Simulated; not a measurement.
Consider a 16-atom supercell of Mg in the hcp (Mg type) structure (space group P6_3/mmc, No. 194; a = 3.1864 Å, c = 5.2238 Å) at its relaxed geometry.

(Cell as relaxed with PBE.)

Levels (PAW): PBE (420 eV, without spin-orbit coupling); r2SCAN (500 eV, scalar-relativistic without spin-orbit coupling).

Each level relaxes its own structure.

It is then changed as follows: a neutral Li interstitial (started 2.26 Å from the nearest host atom), atoms relaxed at fixed cell, starting from a slightly rattled geometry.

| quantity | PBE | r2SCAN |
|---|---|---|
| pressure | 2.4 GPa | (withheld) |
| final site of the added atom | 8 Mg at 2.51–3.14 Å | (withheld) |
| largest displacement of a host atom from its site in the perfect cell | 0.64 Å | (withheld) |

### Question
Given the PBE results, estimate those of r2SCAN.

### Answer

- pressure, r2SCAN: 2.6 GPa
- final site of the added atom, r2SCAN: 8 Mg at 2.50–3.17 Å
- largest displacement of a host atom from its site in the perfect cell, r2SCAN: 0.61 Å

PBE's pressure lies 0.2 GPa below r2SCAN's; both put the added atom among 8 Mg at nearly the same distances. Neither level is exact; r2SCAN is the comparison here, not a measurement.

In so small a cell the defect repeats every few ångströms: this is an ordered compound, not a dilute defect.
